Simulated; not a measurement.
Start from MgBr$_{2}$ in the CdI2 type structure (space group P-3m1, No. 164; a = 3.767 Å, c = 6.059 Å; a model cell; layered, stacked along the Cartesian z axis).

Structures relaxed with PBEsol-D3(BJ) (plane waves to 420 eV, PAW, no SOC).

Base:

Simulated powder pattern, Cu Kα1, λ = 1.54056 Å (kinematic, ideal powder, no thermal factors, no anomalous dispersion; the 8 strongest lines at most, above 2 %, up to 2θ = 90°):

```tsv
2θ (°)	I/Imax (%)	hkl
29.46	18	(002)
31.11	100	(011)
40.60	26	(012)
48.28	25	(110)
53.30	21	(103)
57.57	15	(112)
58.55	16	(201)
79.20	13	(121)
```

The change: full substitution Mg → Si, then cell and atoms are relaxed.

After the change:

Simulated powder pattern, Cu Kα1, λ = 1.54056 Å (kinematic, ideal powder, no thermal factors, no anomalous dispersion; the 8 strongest lines at most, above 2 %, up to 2θ = 90°):

| 2θ (°) | I/Imax (%) | hkl |
|---|---|---|
| 29.45 | 16 | (002) |
| 30.61 | 100 | (011) |
| 40.20 | 27 | (102) |
| 47.23 | 25 | (110) |
| 52.97 | 19 | (103) |
| 56.65 | 14 | (112) |
| 57.34 | 16 | (201) |
| 77.37 | 13 | (121) |

The indices refer to each structure's own conventional cell; one index is shown for lines that coincide.

Stability against distortions was not tested. As relaxed here, SiBr2 is a hypothetical phase, not in the database extracts checked. The program warned that a D3 coordination switch lies within reach, so dispersion energies are less smooth here.

The program is a first-principles code.
